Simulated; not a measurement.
**YN: pressure 0.3 GPa**

Take YN in the rock salt structure (space group Fm-3m, No. 225; a = 4.8561 Å) as the base.

Modification: a hydrostatic pressure of 0.3 GPa.

Method: plane-wave PAW DFT at the PBEsol level (unnamed code 420 eV), spin-orbit coupling left out. Settings: 12×12×12 k-points, 0.05 eV Fermi–Dirac smearing.

- Volume per atom: 14.29 Å³ (base 14.31 Å³)
- Density: 5.98 g/cm³ (base 5.97 g/cm³)
- Shortest interatomic distance: 2.427 Å (base 2.428 Å)
- Enthalpy H = E + PV relative to the base's energy: +0.03 eV/atom
- Band gap: 0.074 eV, indirect from Γ to X (base 0.077 eV)

Load acts through the strain it causes; cell and atoms are relaxed under it. No phonon test of stability was made. The base started in Pnma and relaxed to Fm-3m at this level. The zero or small gap of YN can change with the level of theory.
